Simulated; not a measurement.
**What uniaxial strain ε_xx = −2.40 % does to ZnO**

Consider ZnO in the wurtzite structure (space group P6_3mc, No. 186; a = 3.230 Å, c = 5.214 Å). Axes: x lies along a and z along c of the hexagonal cell.

One thing is altered: the cell is compressed by 2.40 % along x with no lateral relaxation; the atoms relax in the strained cell.

The values are results of PBEsol, no SOC, not measurements. Settings: 12×12×7 k-points, 0.05 eV Fermi–Dirac smearing.

Volume per atom: 11.50 Å³ (base 11.78 Å³)
Space group: Cmc2_1 (No. 36) (base P6_3mc (No. 186))
Shortest interatomic distance: 1.952 Å (base 1.969 Å)
Energy relative to the base (free energy F): +4.3 meV/atom
Pressure (mean of the normal stresses, compression positive): 36.4 kbar (base 0.0 kbar)
Band gap: 0.69 eV (base 0.70 eV)
Gap character: direct at Γ (base direct at Γ)
Electron mass: 0.14 mₑ (at Γ) (base 0.13 mₑ (at Γ))
Hole mass: 0.15 mₑ along x, 2.7 mₑ along y, 2.9 mₑ along z (at Γ)
Valence-band top at Γ (three highest levels, from the VBM): 0.00, -0.06, -0.14 eV (base 0.00, 0.00, -0.10 eV)
Largest internal atomic displacement: 0.015 Å
Stress (xx, yy, zz, yz, xz, xy; compression positive): (4.97, 3.15, 2.80, 0.00, 0.00, 0.00) GPa

Cost of the whole job for the changed cell (relaxation, final SCF and bands): very roughly 100 core-seconds.

Masses are band curvatures over ±0.01 Å⁻¹ around the edge. No phonon test of stability was made. k-point labels follow each cell's own Brillouin zone.
